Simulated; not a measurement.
A geometry from early in the relaxation of the (111) surface of silicon, B on one of 1 atoms under the surface, H on every dangling bond (bottom of the slab: built like the top, H on every dangling bond, free).

```xyz
10
Lattice="3.8679 0.0000 0.0000 -1.9339 3.3497 0.0000 0.0000 0.0000 29.5000" Properties=species:S:1:pos:R:3 pbc="T T T"
Si     0.0000     0.0000     9.6272
Si     0.0000     2.2331    10.3985
Si     0.0000     2.2331    12.7593
Si     1.9339     1.1166    13.5657
Si     1.9339     1.1166    15.9343
Si     0.0000     0.0000    16.8753
B      0.0000     0.0000    19.0173
Si     0.0000     2.2331    19.6873
H      0.0000     0.0000     8.1315
H      0.0000     2.2331    21.2006
```

Slab: 10 atoms, 13.2 Å thick at the start with caps and adatoms (thin: gaps and levels are the slab's own); k 9x9x1, smearing 0.025 eV, dipole-corrected; one frame; held to the start's symmetry, so lower structures may exist; spin-polarised, no spin-orbit, no U.

Question: Which of the free atoms feel forces over three tenths of the largest with PBE, and what are they? Held atoms (counted from 1): 4, 5.

Answer: 

```json
[
 {"atom": "Si6", "Fx (eV/Å)": "0.00", "Fy": "0.00", "Fz": "0.94"},
 {"atom": "B7", "Fx (eV/Å)": "0.00", "Fy": "0.00", "Fz": "-0.89"}
]
```
